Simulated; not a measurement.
Here is the system:

End structure of the (210) surface of zinc-blende GaP in its 1x1 cell (cut with top plane Ga, bottom plane Ga), relaxed from an ideal cut (the real face may reconstruct), outermost plane spacing 0.62 Å in the ideal cut (one of several cuts of this face), with 1 Ga a cell over the bulk's ratio (in the relaxation 1 Ga–Ga bonds formed; P ended outermost):

```yaml
crystal:
  lattice:
    - [5.50727, 0.00000, 0.00000]
    - [-2.75363, 6.15731, 0.00000]
    - [0.00000, 0.00000, 27.50000]
  atoms:
    - { symbol: Ga, position: [0.39713, 0.53606, 0.32108] }
    - { symbol: P, position: [0.70164, 0.91253, 0.31403] }
    - { symbol: Ga, position: [0.58201, 0.20022, 0.34475] }
    - { symbol: P, position: [0.99280, 0.50269, 0.36387] }
    - { symbol: Ga, position: [0.88859, 0.81378, 0.38369] }
    - { symbol: P, position: [0.28055, 0.10269, 0.41189] }
    - { symbol: Ga, position: [0.17894, 0.40259, 0.43378] }
    - { symbol: P, position: [0.58919, 0.70181, 0.45369] }
    - { symbol: Ga, position: [0.48186, 0.99578, 0.47787] }
    - { symbol: P, position: [0.87765, 0.30005, 0.50005] }
    - { symbol: Ga, position: [0.78628, 0.60459, 0.52203] }
    - { symbol: P, position: [0.18745, 0.89831, 0.54629] }
    - { symbol: Ga, position: [0.07625, 0.19749, 0.56632] }
    - { symbol: P, position: [0.47799, 0.49739, 0.58809] }
    - { symbol: Ga, position: [0.37513, 0.78645, 0.61617] }
    - { symbol: P, position: [0.79003, 0.09703, 0.63640] }
    - { symbol: Ga, position: [0.68462, 0.40137, 0.65496] }
    - { symbol: P, position: [0.09098, 0.68656, 0.68605] }
    - { symbol: Ga, position: [0.16092, 0.06262, 0.67900] }
```

Set-up: 19 atoms, Ga10P9, 11.1 Å thick at the start; mesh 5x4x1; 0.025 eV smearing; dipole correction on; all atoms relaxed; no symmetry held; spin-polarised from one start with parallel moments (other orders not tried), no spin-orbit, no U. The slab shows no gap over 0.04 eV on its mesh. The starting moment vanished.

Q: Give the ionisation potential (bulk valence edge below the top vacuum level) at the level the program with PBE.

A: 4.93 eV

Q: What work function of the top face does PBE give?

A: 5.04 eV
